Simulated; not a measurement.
zinc blende AlP, (110) cell, strained to Si +1.0% (held in plane at the lattice of Si strained by +1 %): strain +0.33 and +0.25 % in plane, -0.18 % along the normal after relaxing.

```xyz
4
Lattice="3.9077 0.0000 0.0000 0.0000 5.5220 0.0000 0.0000 0.0000 3.8880" Properties=species:S:1:pos:R:3 pbc="T T T"
Al     0.0000     0.0020     0.0000
P      1.9539     1.3785     0.0000
Al     1.9539     2.7630     1.9440
P      0.0000     4.1395     1.9440
```

Methods: PBE (plane waves to 420 eV, PAW); HSE06 (plane waves to 420 eV, PAW). Geometries and values that name no level are of the first. Scalar-relativistic, without spin–orbit coupling; PBE gaps are too small against experiment. Its k-point mesh 8×6×8, Fermi–Dirac width 0.01 eV. HSE06 ran on meshes of its own (5×4×5); its edges and gaps are taken over the mesh and over extra points off it, mostly where PBE has its edges.

All levels ran on one geometry.

```csv
level,mesh,gap (eV),valence edge over the mean potential (eV),conduction edge (eV)
PBE,8×6×8,1.61,2.66,4.27
HSE06,5×4×5,?,?,?
```

Question: Fill in the missing entries.

Answer: 
- HSE06, gap (eV): 2.30
- HSE06, valence edge over the mean potential (eV): 2.18
- HSE06, conduction edge (eV): 4.48
